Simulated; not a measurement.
Start of a relaxation of (GaN)3/(ZnO)3 wurtzite (10-10) superlattice on ZnO:

```
CELL_PARAMETERS angstrom
      3.27949     0.00000     0.00000
      0.00000     5.29381     0.00000
      0.00000     0.00000    16.75699
ATOMIC_POSITIONS crystal
  Ga 0.00000 0.00000 0.00000
  N  0.00000 0.37600 0.00000
  Ga 0.50000 0.50000 0.05461
  N  0.50000 0.87600 0.05461
  Ga 0.50000 0.00000 0.16384
  N  0.50000 0.37600 0.16384
  Ga 0.00000 0.50000 0.21846
  N  0.00000 0.87600 0.21846
  Ga 0.00000 0.00000 0.32769
  N  0.00000 0.37600 0.32769
  Ga 0.50000 0.50000 0.38230
  N  0.50000 0.87600 0.38230
  Zn 0.50000 0.00000 0.49342
  O  0.50000 0.37600 0.49342
  Zn 0.00000 0.50000 0.54991
  O  0.00000 0.87600 0.54991
  Zn 0.00000 0.00000 0.66290
  O  0.00000 0.37600 0.66290
  Zn 0.50000 0.50000 0.71940
  O  0.50000 0.87600 0.71940
  Zn 0.50000 0.00000 0.83239
  O  0.50000 0.37600 0.83239
  Zn 0.00000 0.50000 0.88889
  O  0.00000 0.87600 0.88889
```

Computed with PBE (plane waves to 420 eV, PAW). Spin–orbit coupling is left out. Its k-point mesh 7×5×2, Fermi–Dirac width 0.01 eV.

Held fixed: cell quantities a, b, angles; free forces relaxed under 0.02 eV/Å.

What does it relax into, and how much energy is released?

The energy falls by 0.221 eV, and the end has space group Pmn2_1, which the start had and the run cannot lower.

```
CELL_PARAMETERS angstrom
      3.27949     0.00000     0.00000
      0.00000     5.29381     0.00000
      0.00000     0.00000    16.81359
ATOMIC_POSITIONS crystal
  Ga 0.00000 0.99874 0.00204
  N  0.00000 0.36685 0.00278
  Ga 0.50000 0.49046 0.05411
  N  0.50000 0.86672 0.05212
  Ga 0.50000 0.99136 0.16382
  N  0.50000 0.36727 0.16571
  Ga 0.00000 0.49136 0.21849
  N  0.00000 0.86727 0.21660
  Ga 0.00000 0.99046 0.32819
  N  0.00000 0.36672 0.33019
  Ga 0.50000 0.49874 0.38026
  N  0.50000 0.86685 0.37952
  Zn 0.50000 0.99470 0.49082
  O  0.50000 0.38627 0.49075
  Zn 0.00000 0.50906 0.54974
  O  0.00000 0.88762 0.55200
  Zn 0.00000 0.00874 0.66356
  O  0.00000 0.38820 0.66143
  Zn 0.50000 0.50874 0.71874
  O  0.50000 0.88820 0.72087
  Zn 0.50000 0.00906 0.83256
  O  0.50000 0.38762 0.83031
  Zn 0.00000 0.49470 0.89148
  O  0.00000 0.88627 0.89155
```
